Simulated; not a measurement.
# A computed series for CsCl: point defects

Start from a 14-atom supercell of CsCl in the CsCl type structure (space group Pm-3m, No. 221) at its relaxed geometry.

```yaml
crystal:
  lattice:
    - [8.41053, -4.20527, 0.00000]
    - [0.00000, 8.41053, -4.20527]
    - [-4.20527, 0.00000, 8.41053]
  atoms:
    - { symbol: Cs, position: [0.00000, 0.00000, 0.00000] }
    - { symbol: Cs, position: [0.28571, 0.14286, 0.57143] }
    - { symbol: Cs, position: [0.14286, 0.57143, 0.28571] }
    - { symbol: Cs, position: [0.42857, 0.71429, 0.85714] }
    - { symbol: Cs, position: [0.57143, 0.28571, 0.14286] }
    - { symbol: Cs, position: [0.85714, 0.42857, 0.71429] }
    - { symbol: Cs, position: [0.71429, 0.85714, 0.42857] }
    - { symbol: Cl, position: [0.50000, 0.50000, 0.50000] }
    - { symbol: Cl, position: [0.78571, 0.64286, 0.07143] }
    - { symbol: Cl, position: [0.64286, 0.07143, 0.78571] }
    - { symbol: Cl, position: [0.92857, 0.21429, 0.35714] }
    - { symbol: Cl, position: [0.07143, 0.78571, 0.64286] }
    - { symbol: Cl, position: [0.35714, 0.92857, 0.21429] }
    - { symbol: Cl, position: [0.21429, 0.35714, 0.92857] }
```

One neutral defect a cell, atoms relaxed at fixed cell.

All numbers come from PBE (PAW; 420 eV plane waves; without spin-orbit coupling).

```json
[
 {"variant": "perfect supercell", "pressure": "0.0 GPa", "largest displacement of a host atom from its site in the perfect cell": "–"},
 {"variant": "H on a Cs site, symmetric start", "pressure": "0.2 GPa", "largest displacement of a host atom from its site in the perfect cell": "0.42 Å"},
 {"variant": "I on a Cl site", "pressure": "0.9 GPa", "largest displacement of a host atom from its site in the perfect cell": "0.12 Å"},
 {"variant": "Cs interstitial (started 2.35 Å from the nearest host atom)", "pressure": "4.4 GPa", "largest displacement of a host atom from its site in the perfect cell": "1.38 Å"},
 {"variant": "Cl on a Cs site (antisite)", "pressure": "0.8 GPa", "largest displacement of a host atom from its site in the perfect cell": "2.07 Å"},
 {"variant": "Li interstitial (started 2.24 Å from the nearest host atom)", "pressure": "[?]", "largest displacement of a host atom from its site in the perfect cell": "[?]"}
]
```

Question: Some entries are withheld; estimate them.

Answer: 
- Li interstitial (started 2.24 Å from the nearest host atom), pressure: 1.7 GPa
- Li interstitial (started 2.24 Å from the nearest host atom), largest displacement of a host atom from its site in the perfect cell: 1.26 Å

The cell is small, so the values are those of an ordered compound at a high defect concentration; dilute-limit values will differ. The mesh was chosen for an insulator and is coarse for the gapless case. Defects with a symmetric start kept the site's symmetry and may sit on a saddle; the others started slightly shaken. Seeded moments were not kept for I on a Cl site.
